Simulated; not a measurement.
Cell and atoms of amorphous silicon oxide (Si24O47): The frame is taken from the quench, at a set temperature of 300 K (mean kinetic temperature of the stretch 303 K), run with the CHGNet potential and a short-range wall. O atoms were pushed apart under 1.9 Å during the dynamics, to hinder bonds among them. The volume is set by the preparation, not predicted. It is a model cell: composition and starting density were chosen by hand, and all elements were melted together. Formal charges leave 2 electrons over. The stretch lasted under a few ps.

```
O47Si24
1.0
   10.24510     0.00000     0.00000
    0.00000    10.24510     0.00000
    0.00000     0.00000    10.24510
Si O
24 47
Direct
  0.81517   0.04899   0.18093
  0.24008   0.35190   0.17978
  0.33905   0.92170   0.00636
  0.65459   0.49048   0.54986
  0.28072   0.52714   0.39670
  0.81582   0.09746   0.47051
  0.64506   0.72066   0.38330
  0.44573   0.40223   0.94615
  0.39371   0.41604   0.65811
  0.23192   0.90945   0.73373
  0.95374   0.25453   0.66737
  0.76446   0.04125   0.72921
  0.59071   0.11173   0.96997
  0.24465   0.16287   0.62487
  0.76661   0.47498   0.29184
  0.87692   0.82729   0.50746
  0.94544   0.81200   0.82027
  0.85738   0.51405   0.76605
  0.03792   0.54258   0.25852
  0.40053   0.77334   0.25142
  0.24007   0.94252   0.43147
  0.69502   0.52901   0.02893
  0.12569   0.05706   0.18028
  0.86388   0.76245   0.11600
  0.18471   0.20708   0.20147
  0.92824   0.65350   0.77601
  0.83013   0.88786   0.73385
  0.47102   0.01702   0.02019
  0.88228   0.14098   0.76658
  0.22697   0.85930   0.57160
  0.75031   0.62674   0.31001
  0.93056   0.97942   0.48267
  0.70181   0.10352   0.08131
  0.30560   0.38720   0.32518
  0.97980   0.67633   0.18515
  0.08215   0.87885   0.78434
  0.79805   0.88891   0.18755
  0.96713   0.07783   0.15074
  0.76949   0.11299   0.32029
  0.27323   0.06077   0.74321
  0.55061   0.42114   0.64481
  0.95764   0.39608   0.73308
  0.55541   0.77007   0.26086
  0.33254   0.36763   0.05981
  0.74617   0.67926   0.05395
  0.31730   0.51754   0.55254
  0.53485   0.26432   0.92970
  0.53988   0.52890   0.98475
  0.58597   0.63436   0.50526
  0.36412   0.89159   0.34825
  0.69777   0.06708   0.57882
  0.10685   0.22486   0.65177
  0.88389   0.23456   0.52425
  0.91866   0.83543   0.97266
  0.77921   0.47570   0.89820
  0.25186   0.08911   0.48511
  0.12344   0.56973   0.38817
  0.11899   0.45916   0.15033
  0.12982   0.96190   0.31295
  0.35643   0.79426   0.09944
  0.36695   0.43279   0.81457
  0.35048   0.27516   0.61620
  0.72017   0.83867   0.45472
  0.76912   0.53677   0.63979
  0.72061   0.43349   0.14799
  0.68673   0.41320   0.40989
  0.92118   0.44474   0.29978
  0.64874   0.05005   0.83792
  0.20006   0.99538   0.05508
  0.34029   0.63925   0.30147
  0.32710   0.85638   0.84993
```

Method: PBE, scalar-relativistic without spin-orbit coupling (plane waves to 420 eV, PAW). Sampling: the zone centre alone; Fermi-Dirac width 0.02 eV; no spin polarisation.

Problem. What static pressure (without the ions' kinetic part) does the frame have on this sampling and cutoff?

Solution. 0.30 GPa

Problem. What forces act on the atoms?

Solution. 
```csv
atom,Fx,Fy,Fz
Si1,-0.84,-0.60,-0.07
Si2,-1.71,0.70,1.50
Si3,0.06,0.10,-1.46
Si4,-2.01,1.37,-1.67
Si5,-1.13,0.28,0.62
Si6,0.63,-0.07,0.27
Si7,-0.02,0.26,0.45
Si8,0.42,-1.64,1.71
Si9,-0.43,1.37,-0.57
Si10,-1.32,-1.31,-0.67
Si11,-0.01,-1.75,0.25
Si12,-0.75,-1.13,-0.01
Si13,-1.26,1.11,-0.16
Si14,0.36,-0.53,-0.73
Si15,1.45,-1.18,0.20
Si16,0.51,-0.89,-0.04
Si17,-0.86,-1.50,-0.40
Si18,0.46,0.65,1.06
Si19,-0.41,0.30,-0.86
Si20,-0.38,0.36,-0.76
Si21,-0.59,0.39,0.26
Si22,0.36,1.18,-3.25
Si23,-0.91,0.99,0.89
Si24,0.73,1.27,-2.23
O25,-0.46,-1.65,-0.16
O26,1.20,1.93,1.07
O27,-0.78,1.12,-0.33
O28,-1.31,-0.34,-0.27
O29,0.51,1.35,-0.93
O30,0.31,0.15,1.02
O31,0.08,1.96,0.05
O32,-1.31,1.17,0.19
O33,0.84,0.49,0.21
O34,0.00,0.14,-0.60
O35,0.01,0.14,0.12
O36,0.91,-0.01,-0.60
O37,0.69,-0.25,0.37
O38,0.76,0.25,-0.27
O39,0.10,0.14,0.28
O40,-0.02,0.83,-0.56
O41,0.27,-0.28,-0.44
O42,-0.34,0.30,0.10
O43,1.11,-0.49,0.69
O44,2.51,0.49,-2.19
O45,-1.13,-1.69,-0.15
O46,0.77,-0.26,0.51
O47,0.14,-0.44,0.86
O48,-0.19,-0.89,0.26
O49,-0.24,-0.90,-0.78
O50,-0.16,0.40,0.61
O51,1.31,0.03,1.28
O52,-1.08,0.32,0.12
O53,-0.03,0.21,0.12
O54,0.11,-0.81,1.86
O55,-0.59,0.13,0.86
O56,0.43,0.86,0.09
O57,0.58,-0.11,0.38
O58,1.08,-0.48,0.20
O59,0.31,0.13,-0.65
O60,0.13,0.15,0.41
O61,-0.57,0.68,-0.82
O62,0.31,-0.88,-0.16
O63,0.43,0.51,-0.01
O64,0.62,-0.36,-0.34
O65,-0.51,-1.06,0.29
O66,-0.90,-0.86,2.03
O67,-0.57,-0.23,0.37
O68,0.43,-0.23,-1.07
O69,1.34,-0.63,-0.70
O70,0.31,-0.77,0.55
O71,0.28,0.06,1.83
```
(forces in eV/Å)
